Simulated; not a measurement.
**PbTiO₃ in the cubic perovskite structure (space group Pm-3m, No. 221)**

```cif
data_O3PbTi
_chemical_formula_sum 'Pb1 Ti1 O3'
_space_group_name_H-M_alt 'Pm-3m'
_space_group_IT_number 221
_space_group_name_Hall '-P 4 2 3'
_cell_length_a 3.91924
_cell_length_b 3.91924
_cell_length_c 3.91924
_cell_angle_alpha 90.000
_cell_angle_beta 90.000
_cell_angle_gamma 90.000
loop_
_atom_site_label
_atom_site_type_symbol
_atom_site_symmetry_multiplicity
_atom_site_Wyckoff_symbol
_atom_site_fract_x
_atom_site_fract_y
_atom_site_fract_z
_atom_site_occupancy
Pb1 Pb 1 a 0.00000 0.00000 0.00000 1
Ti1 Ti 1 b 0.50000 0.50000 0.50000 1
O1 O 3 c 0.00000 0.50000 0.50000 1
```

Computed with PBEsol/PAW, no spin-orbit coupling. k-mesh 9×9×9 (Γ-centred); smearing 0.05 eV (Fermi–Dirac).

| Item | Value |
|---|---|
| Volume per atom | 12.04 Å³ |
| Density | 8.36 g/cm³ |
| Band gap | 1.57 eV, direct at X |
| Hole mass | 0.22 mₑ along k, 0.74 mₑ across |
| Lowest conduction-band minima above the VBM | Γ 1.57 eV; a point along ⟨100⟩, about 0.1 Å⁻¹ from Γ 1.57 eV; X along ⟨100⟩ 1.57 eV; a point along ⟨111⟩, about 0.7 Å⁻¹ from Γ 2.60 eV |
| Total energy | -3183.101 eV/atom (σ→0; compares only within this code and set-up) |

With Pb present, leaving out spin-orbit coupling can change the band edges. Effective masses come from finite differences of ±0.01 Å⁻¹. Along k means along the line from Γ to the band edge. Whether these cells are dynamically stable was not tested. The final runs are not spin-polarised. Many cubic perovskites are stable only at high temperature; tilts and polar distortions were not tested. This is not the structure that PbTiO3 has at room temperature and ambient pressure.
